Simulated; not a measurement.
Base system: CaSe in the rock salt structure (space group Fm-3m, No. 225; a = 5.9579 Å). Axes: x, y, z lie along the cube axes.

Computed with PBE (PAW; 420 eV plane waves; scalar-relativistic without spin-orbit coupling).

Before the change:

| Item | Value |
|---|---|
| Shortest interatomic distance | 2.979 Å |
| Valley order | X along ⟨100⟩ 2.08 eV; Γ 3.23 eV |

Perturbation: biaxial strain −0.50 %, plane normal [001], relaxed out of plane (Cartesian); in-plane vectors clamped, the third vector and the atoms free.

**Question.** Estimate the effect on the energy relative to the base.

**Answer.** The energy grows by 0.5 meV/atom.

**Question.** Predict the new out-of-plane strain.

**Answer.** The out-of-plane strain amounts to +0.19 %.

**Question.** Predict the new shortest interatomic distance.

**Answer.** The shortest interatomic distance shrinks by 0.015 Å (2.979 Å → 2.964 Å).

**Question.** What happens to the valley order?

**Answer.** The valley order (the lowest conduction-band minima on the path, energy above the VBM, named in the base's zone) changes from X along ⟨100⟩ 2.08 eV; Γ 3.23 eV to X along [100] 2.06 eV; X along [001] 2.07 eV; Γ 3.27 eV.

**Question.** Predict the new in-plane stress.

**Answer.** The mean in-plane stress (compression positive) amounts to +0.6 GPa.

The levels and masses belong to the bands next to the band gap. No phonon test of stability was made.
